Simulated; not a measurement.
A calculation on L1₀ (CuAu-type) FePd returned lattice constant a 2.751 Å, lattice parameter c 3.739 Å, formation enthalpy -0.357 eV/atom, magnetic moment 3.49 μB.

**Question.** Which level of theory produced these numbers?
A. HSE06
B. PBE
C. PBE-D3(BJ)
D. B3LYP (VWN-RPA form)

**Answer.** A, HSE06

The others give: PBE-D3(BJ) 2.680 Å, 3.730 Å, -0.032 eV/atom, 2.95 μB; PBE 2.711 Å, 3.771 Å, -0.056 eV/atom, 3.00 μB; B3LYP (VWN-RPA form) 2.782 Å, 3.796 Å, -0.290 eV/atom, 3.40 μB.

Unless a cell is named, each level is at its own relaxed cell (B3LYP (VWN-RPA form) 14.69, HSE06 14.15, PBE 13.86, PBE-D3(BJ) 13.39 Å³/atom).

Spin-polarised runs: PBE-D3(BJ) (parallel moments), PBE (parallel moments), B3LYP (VWN-RPA form) (parallel moments), HSE06 (parallel moments).

The program's density-functional and Hartree–Fock values are scalar-relativistic unless marked +SOC, with PAW data made under PBE.
